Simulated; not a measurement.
Consider interstitial H in ZnF2 (P4_2/mnm), charge state +1. The step: several atoms move together, H the farthest; the atom moves 1.07 Å along (0.17, 0.04, 0.21) of the unit cell; the moving atom starts with neighbours F at 1.15, F at 1.18 Å and ends with F at 1.14, F at 1.18 Å. DFT values are from the program (plane-wave PAW, 420 eV unless said) in a cell of 72 host sites, spin-restricted, static, with no finite-size correction. The charge state is imposed; whether it is stable for some Fermi level was not computed. Sites that were not tried may lie lower. For the PBE band: the saddle point's order was not checked.

```csv
Level,Forward barrier (eV),Cost of the band or of the saddle's single point
"CHGNet universal potential (has no charge state), its own band",0.29,-
"PBE, the Γ point alone, band relaxed",0.24,about 10 core-minutes (a rough figure)
"PBE, a 2×2×2 k-point mesh shifted by half a step, same geometries",0.23,very roughly 2.9 core-minutes
"r2SCAN at 500 eV, the Γ point alone, same geometries",0.18,around 60 core-seconds (rough)
```

The program is a first-principles code.
